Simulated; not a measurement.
A 2x2 cell of the 1x1 (100) surface of rock-salt TaC (cut with top plane C + Ta), relaxed from a rattled start

Calculation: PBE (plane waves to 420 eV, PAW).

Slab: 32 atoms, 6.9 Å thick at the start (thin: gaps and levels are the slab's own); k 5x5x1, smearing 0.1 eV, dipole-corrected; 16 atoms held, the rest relaxed; no spin, no spin-orbit, no U.

- work function of the top face = 3.50 eV
- energy released by relaxation = 0.66 eV
- energy gained against the symmetric clean supercell = 0.000 eV
- cost = about 12 core-minutes (a rough figure)
